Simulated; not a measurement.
Troubleshooting the program: a failed run on HgTe (P4/nmm, 4 atoms in the cell). The aim is a self-consistent single point with DFT, PBE, plane waves, default PAW files.

Cell that was meant: a = 4.8890 Å, b = 4.8890 Å, c = 6.1605 Å, α = 90.00°, β = 90.00°, γ = 90.00°.

Part of the input:

Input:
```yaml
    - { symbol: Te, position_ang: [0.000000, 0.000000, 0.000000] }
    - { symbol: Te, position_ang: [2.444488, 2.444488, 0.000000] }
basis:
  ecutwfc: 60
kpoints:
  mp_grid: { grid: [5, 5, 4] }
hamiltonian:
```

The program printed (abridged):

```
SCF iter   1: F=—  HF=-40109.226601 eV  |F-HF|=—  |Δ(HF+E_count)|=         —  Δρ=1.20e0  dr2=2.19e3  ethr=1.77e-3  ⟨swp⟩=1.0  Hψ=2785  notcnv=0
all-band conjugate gradients solve this SCF's bands
preconditioner: auto → LDOS
SCF iter   2: F=—  HF=-38685.552904 eV  |F-HF|=—  |Δ(HF+E_count)|=    1.42e3  S|Δr|=    0.00e0  Δρ=1.25e-1  dr2=3.18e1  ethr=1.77e-3  ⟨swp⟩=6.8  Hψ=4187  notcnv=0  defer=36
   [... lines left out ...]
SCF iter   8: F=—  HF=-38670.144430 eV  |F-HF|=—  |Δ(HF+E_count)|=   5.33e-3  S|Δr|=    0.00e0  Δρ=5.20e-5  dr2=5.84e-6  ethr=3.72e-8  ⟨swp⟩=2.6  Hψ=1457  notcnv=0  defer=52
SCF iter   9: F=—  HF=-38670.144429 eV  |F-HF|=—  |Δ(HF+E_count)|=   1.29e-6  S|Δr|=    0.00e0  Δρ=2.42e-5  dr2=1.31e-6  ethr=8.12e-9  ⟨swp⟩=1.0  Hψ=740  notcnv=0  defer=52
SCF iter  10: F=-38670.144429 eV  HF=-38670.144429 eV  |F-HF|=2.14e-8  |Δ(HF+E_count)|=   3.34e-7  S|Δr|=    0.00e0  Δρ=3.72e-6  dr2=3.30e-8  ethr=1.39e-10  ⟨swp⟩=11.2  Hψ=3642  notcnv=0
Error: refused after 10 iterations: one_centre_occupation = 2.77e0 (threshold 2.00e0); read on the Te atom at site 3 (counted from 0), in its partial waves of l = 0. The loop had accepted its state. The figure is how many electrons the atom's PAW partial-wave expansion lays in one spin orbital inside its sphere. Of a state that the partial waves describe, at an atom whose sphere does not reach far into another's, it is at most what a level can hold: about one, and more with the corrected tetrahedra; the threshold leaves room over one. Most likely the run has filled a ghost state, a level that the dataset's projectors bind and the atom lacks (a dataset that is sound under one [...]
```

Q: What is wrong, and how is it fixed?

A: The fault is this: a cutoff meant in Ry typed as a bare number, read as eV. A bare number is read in the key's own unit, and eV, Ry (13.6 eV) and Ha (27.2 eV) lie far apart, so the setting ends up far from the one that was meant. To fix it, convert the value to the unit that the key expects. The run ended without a result after 10 iterations.

The sound input it was made from differs as follows (other fixes are possible):
```diff
-  ecutwfc: 60
+  ecutwfc: 30.9 Ry
```

With that input, the run converged in 7 iterations: free energy E − TS (on the zero of these files) -41584.4725 eV; Fermi level (on the code's own zero) 7.85 eV; pressure 7.18 GPa; largest force (vector length) 1.662 eV/Å (DFT, PBE, plane waves, default PAW files).

On the sound input: the starting cell was generated: these elements placed on a structure prototype, without a prior relaxation; it need not be a known phase or ordering of this composition. Its lattice was rescaled by a random factor within 2.5 % of one. Spin-orbit coupling is off. With a pressure of about 7 GPa the cell is away from its equilibrium volume at this level. Forces in this geometry exceed 1 eV/Å. The program's pressure includes its estimate of the finite-basis (Pulay) stress. The run gives no clean gap (levels at the Fermi energy touch, overlap or are partly filled at this smearing), which alone does not show that the compound is a metal.
